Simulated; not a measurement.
Unnamed-code run on Ca3In (Fm-3m, 4 atoms in the cell): self-consistent single point.

Level of theory: LDA (PW92) with spin-orbit coupling, PAW files made with PBE (plane waves; the unnamed code).

```
Ca3In
1.0
    0.00000     4.03612     4.03612
    4.03612     0.00000     4.03612
    4.03612     4.03612     0.00000
Ca In
3 1
Direct
  0.25000   0.25000   0.25000
  0.75000   0.75000   0.75000
  0.50000   0.50000   0.50000
  0.00000   0.00000   0.00000
```

Reference input (self-consistent single point, DFT, LDA (PW92), plane waves, PAW files made with PBE): kpoints.mp_grid.grid = 5 5 5; hamiltonian.xc = lda; hamiltonian.pseudopotentials = {kind: paw} (the program's default PAW files); scf.occupations.method = fermi_dirac; scf.occupations.width = 0.1 eV. This run's input differs from it in these lines:

Unnamed-code input:
```diff
@@ -18,3 +18,6 @@
     paw: { folder: ./paw }
-    kind: paw
+    kind: paw_fr
+magnetization:
+  noncollinear: true
+  spin_orbit: true
 scf:
```

The program printed (abridged):

```
SCF iter   1: F=—  HF=-10779.286434 eV  |F-HF|=—  |Δ(HF+E_count)|=         —  Δρ=3.47e-2  dr2=3.48e0  dr2_m=0.00e0 (ungated)  ethr=3.10e-3  |M|=0.00e0 ∫|m|=0.00e0 μB  |m|>n=0.0e0 m-floor=0.0e0 τ_xc=0.0e0  β_m=0.30  ⟨swp⟩=12.2  Hψ=1381  notcnv=0
all-band conjugate gradients solve this SCF's bands
preconditioner: auto → Kerker (q_TF=auto, 2.265 Å⁻¹)
spin=Noncollinear: Kerker preconditioning applied to the charge; magnetization (m_x, m_y, m_z) channels mix plain (no charge-response kernel on spin).
   [... lines left out ...]
SCF iter   7: F=—  HF=-10778.067101 eV  |F-HF|=—  |Δ(HF+E_count)|=   1.29e-4  Δρ=1.12e-5  dr2=1.46e-7  dr2_m=0.00e0 (ungated)  ethr=7.20e-9  |M|=0.00e0 ∫|m|=0.00e0 μB  |m|>n=0.0e0 m-floor=0.0e0 τ_xc=0.0e0  β_m=0.94  ⟨swp⟩=2.3  Hψ=530  notcnv=0
SCF iter   8: F=-10778.067101 eV  HF=-10778.067101 eV  |F-HF|=2.96e-9  |Δ(HF+E_count)|=   1.48e-8  Δρ=2.81e-6  dr2=1.30e-8  dr2_m=0.00e0 (ungated)  ethr=2.33e-10  |M|=0.00e0 ∫|m|=0.00e0 μB  |m|>n=0.0e0 m-floor=0.0e0 τ_xc=0.0e0  ⟨swp⟩=7.7  Hψ=1021  notcnv=0
SCF 1 converged in 8 iterations: F = -10778.067101 eV  dr2 = 1.30e-8
Magnetization: |M| = 0.0000 μB,  M = (+0.0000, +0.0000, +0.0000) μB
Absolute magnetization: 0.0000 μB (∫|m|)
  site 0: m = (+0.0000, +0.0000, +0.0000) μB, |m| = 0.0000 μB  (R = 1.44 Å)
  site 1: m = (+0.0000, +0.0000, +0.0000) μB, |m| = 0.0000 μB  (R = 1.44 Å)
  site 2: m = (+0.0000, +0.0000, +0.0000) μB, |m| = 0.0000 μB  (R = 1.44 Å)
  site 3: m = (+0.0000, +0.0000, +0.0000) μB, |m| = 0.0000 μB  (R = 1.44 Å)
Free energy (F): -10778.067101 eV
Internal energy: -10777.974211 eV  (E = F + TS)
E sigma→0 (E₀):  -10778.020656 eV
Entropy (-TS):   -0.092890 eV (-23.223 meV/atom)
Fermi energy:    6.796370 eV
--- Forces (eV/Å), atoms counted from 1 ---
  atom   1  Ca     0.00000000     0.00000000    -0.00000000
   [... zero for the other atoms too ...]
--- Stress (GPa, compression-positive) ---
       -2.790306      -0.000000      -0.000000
       -0.000000      -2.790306       0.000000
        0.000000       0.000000      -2.790306
  P = ⅓ Tr σ = -2.7903 GPa (-27.903 kbar)
  The stress holds the Pulay correction. Without it, at fixed plane waves, as pw.x and ABINIT print it: P = -2.8009 GPa
```

The run converged in 8 iterations. Against the reference run the pressure hardly changes (-2.77 to -2.79 GPa).

The starting cell comes from a database of computed structures (which also holds hypothetical and non-ambient phases and stackings), without a prior relaxation at this level. The unnamed code's pressure includes its estimate of the finite-basis (Pulay) stress.
